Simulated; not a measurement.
## C, response to strain

Start from C in the graphite type structure (space group P6_3/mmc, No. 194; a = 2.4583 Å, c = 6.5635 Å; layered, stacked along the Cartesian z axis). Axes: x lies along a and z along c of the hexagonal cell.

Strains are applied to the cell and any free atomic positions relax; under biaxial strain the out-of-plane vector relaxes too; under stress the whole cell relaxes.

Method: DFT with PBEsol-D3(BJ), PAW potentials and a 420 eV plane-wave cutoff, spin-orbit coupling left out.

Notes on the quantities. pressure: mean of the normal stresses, compression positive.

```json
[
 {"case": "base", "space group": "P6_3/mmc (No. 194)", "pressure": "0.0 GPa", "shortest interatomic distance": "1.419 Å"},
 {"case": "biaxial strain −4.86 %, plane normal [001], relaxed out of plane", "space group": "P6_3/mmc (No. 194)", "pressure": "(withheld)", "shortest interatomic distance": "1.350 Å"},
 {"case": "biaxial strain +0.67 %, plane normal [001], relaxed out of plane", "space group": "P6_3/mmc (No. 194)", "pressure": "-5.8 GPa", "shortest interatomic distance": "1.429 Å"},
 {"case": "biaxial strain +3.41 %, plane normal [001], relaxed out of plane", "space group": "P6_3/mmc (No. 194)", "pressure": "-25.5 GPa", "shortest interatomic distance": "1.468 Å"},
 {"case": "isotropic strain −0.63 %", "space group": "P6_3/mmc (No. 194)", "pressure": "(withheld)", "shortest interatomic distance": "1.410 Å"},
 {"case": "isotropic strain +2.20 %", "space group": "P6_3/mmc (No. 194)", "pressure": "-17.4 GPa", "shortest interatomic distance": "1.451 Å"},
 {"case": "uniaxial strain ε_xx = −1.01 %", "space group": "Cmcm (No. 63)", "pressure": "(withheld)", "shortest interatomic distance": "1.410 Å"},
 {"case": "tensor shear ε_xz = +0.69 %", "space group": "C2/c (No. 15)", "pressure": "0.0 GPa", "shortest interatomic distance": "1.419 Å"},
 {"case": "uniaxial stress, 0.5 GPa compression along z", "space group": "P6_3/mmc (No. 194)", "pressure": "–", "shortest interatomic distance": "1.419 Å"},
 {"case": "uniaxial stress, 3 GPa tension along x", "space group": "Cmcm (No. 63)", "pressure": "–", "shortest interatomic distance": "1.419 Å"}
]
```

Complete the table.


- biaxial strain −4.86 %, plane normal [001], relaxed out of plane, pressure: 55.0 GPa
- isotropic strain −0.63 %, pressure: 6.0 GPa
- uniaxial strain ε_xx = −1.01 %, pressure: 4.7 GPa

The k-mesh was 15 × 15 × 5, Γ-centred. Beyond what the load breaks, stability against distortions was not tested.
